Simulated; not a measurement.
# Step by step: energy of configuration A over configuration B

This concerns the energy of configuration A over configuration B. The value is E(A) − E(B).

A: a slab of Zr (hcp, P6₃/mmc) cut along (0001), 47 atoms, hexagonal cell of 9.55 Å (78.9 Å²), symmetry P3m1 within 0.02 Å, 11.2 Å thick under 16 Å of vacuum, in-plane vectors held at the crystal's; planes from bottom to top: Zr9 × 5 | H2; added, foreign or displaced atoms, above the top plane: two times H bound to 3 Zr at 2.13 Å; spin state with PBE: run without spin.

B: a slab of Zr (hcp, P6₃/mmc) cut along (0001), 47 atoms, hexagonal cell of 9.55 Å (78.9 Å²), symmetry P3m1 within 0.02 Å, 14.1 Å thick under 15 Å of vacuum, in-plane vectors held at the crystal's; planes from bottom to top: Zr9 × 5 | H × 2; added, foreign or displaced atoms, above the top plane: an H2 molecule standing upright with no bond to the solid, the nearest contacts H···Zr of its two atoms 3.71 Å and 4.38 Å; spin state with PBE: run without spin.

Setting: static, neutral cells (PAW) whose structures rest at the PBE+D3(BJ) level. The program runs with its default PAW set. Other levels take these structures. The lattices are those relaxed with PBE+D3(BJ), so at other levels the solids can be strained. Larger cells are relaxed from a start prepared with the learned potential CHGNet, on a coarser mesh till forces fall under 0.03 eV/Å, which some starts already meet. Cell A has symmetry P3m1 within 0.02 Å and got no random move, so less symmetric positions, which may lie lower, weren't tried. Cell B has symmetry P3m1 within 0.02 Å and got no random move, so less symmetric positions, which may lie lower, weren't tried.

Total energies of the cells in eV, at zero smearing width. They compare only within one column; the weights balance every element.

```
cell                       atoms  weight      r2SCAN+D4
-------------------------  -----  ------  -------------
A: Zr(0001) slab with 2 H     47      +1  -188794.53847
B: Zr(0001) slab with 2 H     47      −1  -188792.24221
```

r2SCAN+D4: (-188794.53847) − (-188792.24221) = -2.296 eV.
